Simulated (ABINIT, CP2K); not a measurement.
A CP2K input for a self-consistent single point of LiAlO2 (R-3m, 4 atoms in the cell) (DFT LDA (Pade form), GPW, DZVP-MOLOPT-SR-GTH basis, GTH-PADE potentials (GTH_POTENTIALS)):

```
&GLOBAL
  PROJECT lialo2
  RUN_TYPE ENERGY_FORCE
  PRINT_LEVEL LOW
&END GLOBAL
&FORCE_EVAL
  METHOD Quickstep
  STRESS_TENSOR ANALYTICAL
  &DFT
    BASIS_SET_FILE_NAME BASIS_MOLOPT
    POTENTIAL_FILE_NAME GTH_POTENTIALS
    &QS
      METHOD GPW
      EPS_DEFAULT 1E-11
    &END QS
    &MGRID
      CUTOFF 450
      REL_CUTOFF 60
      NGRIDS 5
    &END MGRID
    &SCF
      SCF_GUESS ATOMIC
      EPS_SCF 1E-7
      MAX_SCF 100
      ADDED_MOS 4
      &DIAGONALIZATION
        ALGORITHM STANDARD
      &END DIAGONALIZATION
      &MIXING
        METHOD BROYDEN_MIXING
        ALPHA 0.4
        NBUFFER 8
      &END MIXING
    &END SCF
    &KPOINTS
      SCHEME MONKHORST-PACK 9 9 9
    &END KPOINTS
    &XC
      &XC_FUNCTIONAL PADE
      &END XC_FUNCTIONAL
    &END XC
    &PRINT
      &MO
        EIGENVALUES T
        OCCUPATION_NUMBERS T
        NDIGITS 8
        FILENAME mo
        &EACH
          QS_SCF 0
        &END EACH
        ADD_LAST NUMERIC
      &END MO
      &MULLIKEN OFF
      &END MULLIKEN
    &END PRINT
  &END DFT
  &SUBSYS
    &CELL
      A 4.97433800 0.00000000 0.00000000
      B 4.19010000 2.68087700 0.00000000
      C 4.19010000 1.22573200 2.38425800
      PERIODIC XYZ
    &END CELL
    &COORD
      Li       0.00000000     0.00000000     0.00000000
      Al       6.67726900     1.95330450     1.19212900
      O        3.18643283     0.93212863     0.56889111
      O       10.16810517     2.97448037     1.81536689
    &END COORD
    &KIND Li
      BASIS_SET DZVP-MOLOPT-SR-GTH
      POTENTIAL GTH-PADE-q3
    &END KIND
    &KIND Al
      BASIS_SET DZVP-MOLOPT-SR-GTH
      POTENTIAL GTH-PADE-q3
    &END KIND
    &KIND O
      BASIS_SET DZVP-MOLOPT-SR-GTH
      POTENTIAL GTH-PADE-q6
    &END KIND
  &END SUBSYS
  &PRINT
    &FORCES ON
    &END FORCES
    &STRESS_TENSOR ON
    &END STRESS_TENSOR
  &END PRINT
&END FORCE_EVAL
```

Problem. Write the same calculation as an input for ABINIT.

Solution. This is the input that was run; spellings and numerical settings could be chosen otherwise.

```
# LiAlO2, PseudoDojo nc-sr-04 LDA standard
pp_dirpath "./"
pseudos "Li.upf, Al.upf, O.upf"
acell 9.4001369916 9.4001369916 9.4001369916
rprim
         0.2807639695    0.1620991534    0.9459891426
        -0.2807639695    0.1620991534    0.9459891426
         0.0000000000   -0.3241983068    0.9459891426
natom 4
ntypat 3
znucl 3 13 8
typat 1 2 3 3
xcart
         0.0000000000    0.0000000000    0.0000000000
         0.0000000000    0.0000000000    7.0585050000
         0.0000000000    0.0000000000    3.3683609370
         0.0000000000    0.0000000000   10.7486490630
      Angstrom
ecut 42
ixc 7
occopt 1
nband 12
kptopt 1
ngkpt 9 9 9
nshiftk 1
shiftk 0 0 0
nstep 80
tolvrs 1.0e-11
diemac 12
prtwf 0
prtden 0
enunit 1
```

Basis, cutoffs, solver keys and any potentials are the target program's own. This input uses DFT, LDA (PW92), plane waves, norm-conserving pseudopotentials (PseudoDojo nc-sr-04 LDA standard). LDA parametrisations can differ slightly between programs.

The starting cell comes from a database of computed structures (which also holds hypothetical and non-ambient phases and stackings), without a prior relaxation at this level.
